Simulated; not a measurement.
Functionals compared on the (111) surface of silicon, F on every top atom (bottom of the slab: one F an atom), in the program (plane waves, PAW). The structure was relaxed with PBE; the other rows are single points on it. Cutoff 420 eV (500 eV for r2SCAN).

Set-up: 8 atoms, 10.3 Å thick at the start with caps and adatoms (thin: gaps and levels are the slab's own); mesh 9x9x1; 0.025 eV smearing; dipole correction on; 2 atoms held, the rest relaxed; symmetry of the start imposed; no spin, no spin-orbit, no U. These notes are the PBE run's.

```json
[
 {"functional": "PBE", "gap of the slab on its k-mesh (eV)": "0.89", "highest filled level below the top vacuum level (eV)": "6.49", "rough cost of the single point": "–"},
 {"functional": "r2SCAN", "gap of the slab on its k-mesh (eV)": "1.10", "highest filled level below the top vacuum level (eV)": "6.70", "rough cost of the single point": "very roughly 30 core-seconds"}
]
```

The program is a code for electronic structure.
